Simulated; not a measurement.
Consider interstitial Cu in corundum, charge state +1. Calculation: PBE, PAW (plane waves to 420 eV).

Cell of 120 host sites held at the relaxed PBE lattice; the Γ point alone; Fermi-Dirac width 0.01 eV, spin-restricted; finite-size errors left in. Energies are static. The charge state is imposed; whether it is stable for some Fermi level was not computed. Sites that were not tried may lie lower. The start lies 0.98 eV above the lowest site run (PBE).

Barriers: single points on a 2×2×2 k-point mesh shifted by half a step along c at the bands' geometries.

Relaxed starting cell (atoms counted from 1):

```yaml
crystal:
  lattice:
    - [9.61750, 0.00000, 0.00000]
    - [-4.80875, 8.32900, 0.00000]
    - [0.00000, 0.00000, 13.12510]
  atoms:
    - { symbol: Al, position: [0.99956, 0.99968, 0.36469] }
    - { symbol: Al, position: [0.99963, 0.49930, 0.35376] }
    - { symbol: Al, position: [0.49934, 0.00009, 0.35366] }
    - { symbol: Al, position: [0.50037, 0.50031, 0.35374] }
    - { symbol: Al, position: [0.33730, 0.17272, 0.18858] }
    - { symbol: Al, position: [0.33269, 0.66602, 0.18653] }
    - { symbol: Al, position: [0.82624, 0.16402, 0.18819] }
    - { symbol: Al, position: [0.83486, 0.66155, 0.18856] }
    - { symbol: Al, position: [0.16802, 0.33536, 0.31664] }
    - { symbol: Al, position: [0.16676, 0.83109, 0.31655] }
    - { symbol: Al, position: [0.66634, 0.33303, 0.31665] }
    - { symbol: Al, position: [0.66403, 0.83251, 0.31653] }
    - { symbol: Al, position: [0.33473, 0.16783, 0.48056] }
    - { symbol: Al, position: [0.33311, 0.66669, 0.48144] }
    - { symbol: Al, position: [0.83209, 0.16710, 0.48080] }
    - { symbol: Al, position: [0.83318, 0.66533, 0.48129] }
    - { symbol: O, position: [0.34267, 0.99941, 0.24837] }
    - { symbol: O, position: [0.34787, 0.50061, 0.25036] }
    - { symbol: O, position: [0.84604, 0.00233, 0.25438] }
    - { symbol: O, position: [0.84647, 0.49611, 0.25079] }
    - { symbol: O, position: [0.15589, 0.15337, 0.25437] }
    - { symbol: O, position: [0.15219, 0.65109, 0.25032] }
    - { symbol: O, position: [0.64923, 0.15264, 0.25061] }
    - { symbol: O, position: [0.65618, 0.65644, 0.24838] }
    - { symbol: O, position: [0.32071, 0.33457, 0.41635] }
    - { symbol: O, position: [0.31943, 0.83234, 0.41555] }
    - { symbol: O, position: [0.81851, 0.33237, 0.41565] }
    - { symbol: O, position: [0.81731, 0.83168, 0.41741] }
    - { symbol: O, position: [0.16738, 0.48695, 0.41579] }
    - { symbol: O, position: [0.16784, 0.98574, 0.41728] }
    - { symbol: O, position: [0.66744, 0.48669, 0.41601] }
    - { symbol: O, position: [0.66517, 0.98627, 0.41623] }
    - { symbol: O, position: [0.01399, 0.18204, 0.41747] }
    - { symbol: O, position: [0.01360, 0.67895, 0.41629] }
    - { symbol: O, position: [0.51363, 0.18155, 0.41544] }
    - { symbol: O, position: [0.51280, 0.68019, 0.41598] }
    - { symbol: O, position: [0.99972, 0.34273, 0.24828] }
    - { symbol: O, position: [0.99677, 0.84321, 0.25446] }
    - { symbol: O, position: [0.50294, 0.34999, 0.25074] }
    - { symbol: O, position: [0.49849, 0.84675, 0.25029] }
    - { symbol: Al, position: [0.33823, 0.16791, 0.68174] }
    - { symbol: Al, position: [0.33496, 0.66764, 0.68588] }
    - { symbol: Al, position: [0.83188, 0.17019, 0.68238] }
    - { symbol: Al, position: [0.83128, 0.66486, 0.68358] }
    - { symbol: Al, position: [0.16577, 0.33412, 0.52030] }
    - { symbol: Al, position: [0.16859, 0.83469, 0.52006] }
    - { symbol: Al, position: [0.66687, 0.33386, 0.51930] }
    - { symbol: Al, position: [0.66588, 0.83199, 0.51992] }
    - { symbol: Al, position: [0.99879, 0.99911, 0.64214] }
    - { symbol: Al, position: [0.00090, 0.50193, 0.64684] }
    - { symbol: Al, position: [0.50060, 0.99936, 0.64702] }
    - { symbol: Al, position: [0.49970, 0.50048, 0.64748] }
    - { symbol: Al, position: [0.16324, 0.33387, 0.80981] }
    - { symbol: Al, position: [0.16804, 0.83618, 0.81098] }
    - { symbol: Al, position: [0.66640, 0.33318, 0.81295] }
    - { symbol: Al, position: [0.67439, 0.83476, 0.81176] }
    - { symbol: O, position: [0.18210, 0.16678, 0.57927] }
    - { symbol: O, position: [0.18160, 0.66869, 0.58364] }
    - { symbol: O, position: [0.67986, 0.16719, 0.58308] }
    - { symbol: O, position: [0.67636, 0.66194, 0.58006] }
    - { symbol: O, position: [0.48746, 0.32101, 0.58320] }
    - { symbol: O, position: [0.48703, 0.81904, 0.58359] }
    - { symbol: O, position: [0.98473, 0.32558, 0.57827] }
    - { symbol: O, position: [0.98448, 0.81779, 0.57872] }
    - { symbol: O, position: [0.16861, 0.98922, 0.73056] }
    - { symbol: O, position: [0.15382, 0.50444, 0.75039] }
    - { symbol: O, position: [0.65688, 0.00183, 0.75143] }
    - { symbol: O, position: [0.65193, 0.49891, 0.75030] }
    - { symbol: O, position: [0.00761, 0.17607, 0.73288] }
    - { symbol: O, position: [0.99823, 0.65423, 0.75153] }
    - { symbol: O, position: [0.50220, 0.15332, 0.74970] }
    - { symbol: O, position: [0.49942, 0.65184, 0.75089] }
    - { symbol: O, position: [0.34534, 0.34373, 0.75148] }
    - { symbol: O, position: [0.35042, 0.84677, 0.75077] }
    - { symbol: O, position: [0.84679, 0.34907, 0.74989] }
    - { symbol: O, position: [0.83506, 0.83941, 0.73758] }
    - { symbol: O, position: [0.34162, 0.01592, 0.57753] }
    - { symbol: O, position: [0.33227, 0.51339, 0.58399] }
    - { symbol: O, position: [0.83269, 0.01514, 0.57917] }
    - { symbol: O, position: [0.83298, 0.51339, 0.58335] }
    - { symbol: Al, position: [0.17451, 0.34036, 0.01896] }
    - { symbol: Al, position: [0.16466, 0.82363, 0.01909] }
    - { symbol: Al, position: [0.66612, 0.33250, 0.01904] }
    - { symbol: Al, position: [0.65720, 0.83331, 0.01900] }
    - { symbol: Al, position: [0.99605, 0.99618, 0.98767] }
    - { symbol: Al, position: [0.00027, 0.50029, 0.85050] }
    - { symbol: Al, position: [0.49945, 0.99810, 0.85046] }
    - { symbol: Al, position: [0.49975, 0.50103, 0.85071] }
    - { symbol: Al, position: [0.34330, 0.16989, 0.98132] }
    - { symbol: Al, position: [0.33267, 0.66610, 0.97969] }
    - { symbol: Al, position: [0.82852, 0.17163, 0.98044] }
    - { symbol: Al, position: [0.82640, 0.65512, 0.98098] }
    - { symbol: Al, position: [0.99975, 0.99964, 0.17194] }
    - { symbol: Al, position: [0.00055, 0.49739, 0.14999] }
    - { symbol: Al, position: [0.49630, 0.99804, 0.14998] }
    - { symbol: Al, position: [0.50118, 0.50234, 0.15000] }
    - { symbol: O, position: [0.01364, 0.33128, 0.91681] }
    - { symbol: O, position: [0.00935, 0.82633, 0.92731] }
    - { symbol: O, position: [0.51608, 0.33625, 0.91776] }
    - { symbol: O, position: [0.51269, 0.83313, 0.91750] }
    - { symbol: O, position: [0.31949, 0.48591, 0.91677] }
    - { symbol: O, position: [0.31727, 0.98550, 0.91702] }
    - { symbol: O, position: [0.81951, 0.48238, 0.91787] }
    - { symbol: O, position: [0.81588, 0.98774, 0.92642] }
    - { symbol: O, position: [0.48277, 0.16505, 0.08409] }
    - { symbol: O, position: [0.48537, 0.66602, 0.08394] }
    - { symbol: O, position: [0.99113, 0.15519, 0.08057] }
    - { symbol: O, position: [0.98375, 0.66261, 0.08710] }
    - { symbol: O, position: [0.33578, 0.32038, 0.08690] }
    - { symbol: O, position: [0.33212, 0.81860, 0.08401] }
    - { symbol: O, position: [0.83374, 0.31689, 0.08388] }
    - { symbol: O, position: [0.84241, 0.83541, 0.08116] }
    - { symbol: O, position: [0.16265, 0.00607, 0.08116] }
    - { symbol: O, position: [0.17994, 0.51282, 0.08383] }
    - { symbol: O, position: [0.67819, 0.01472, 0.08686] }
    - { symbol: O, position: [0.68173, 0.51572, 0.08416] }
    - { symbol: O, position: [0.17145, 0.18124, 0.92867] }
    - { symbol: O, position: [0.16575, 0.67908, 0.91713] }
    - { symbol: O, position: [0.66264, 0.17921, 0.91767] }
    - { symbol: O, position: [0.66792, 0.68148, 0.91772] }
    - { symbol: Cu, position: [0.02531, 0.01929, 0.82015] }
```
Cell charge +1.

End state 1 differs by these moves (Å; atoms that move under 0.08 Å are left out):

```tsv
atom	element	Δx	Δy	Δz
1	Al	0.00	0.00	-0.47
19	O	0.00	-0.04	-0.11
21	O	-0.04	0.02	-0.11
28	O	0.12	0.10	0.03
30	O	-0.15	0.06	0.03
33	O	0.02	-0.15	0.02
38	O	0.04	0.02	-0.11
41	Al	-0.04	-0.04	0.10
43	Al	0.10	-0.05	0.08
44	Al	-0.02	0.01	0.09
45	Al	0.00	0.08	-0.01
46	Al	0.07	-0.04	-0.01
49	Al	-0.01	0.03	-1.70
53	Al	0.02	0.01	0.09
54	Al	0.04	-0.04	0.10
56	Al	-0.10	-0.05	0.08
57	O	-0.02	0.05	-0.08
63	O	0.05	-0.06	0.06
64	O	0.05	0.00	-0.09
65	O	0.00	0.17	0.52
69	O	-0.04	-0.13	0.39
76	O	0.04	-0.13	0.39
77	O	-0.09	-0.02	0.08
85	Al	0.01	0.03	-1.70
89	Al	-0.07	-0.04	-0.01
92	Al	0.00	0.08	-0.01
93	Al	0.00	0.00	-0.47
98	O	0.02	0.05	-0.08
102	O	0.09	-0.02	0.08
107	O	-0.12	0.10	0.03
112	O	-0.02	-0.15	0.02
113	O	0.15	0.06	0.03
117	O	-0.05	0.00	-0.09
120	O	-0.05	-0.06	0.06
121	Cu	0.00	-0.33	-1.84
```

What forward and backward barriers to end state 1 does PBE, PAW give?

forward 1.50 eV, backward 1.50 eV; at the saddle point atom 121 has neighbours 3 O at 1.84 Å. The saddle point's order was not checked, and it lies on a symmetry element of the cell, where a band can be held.
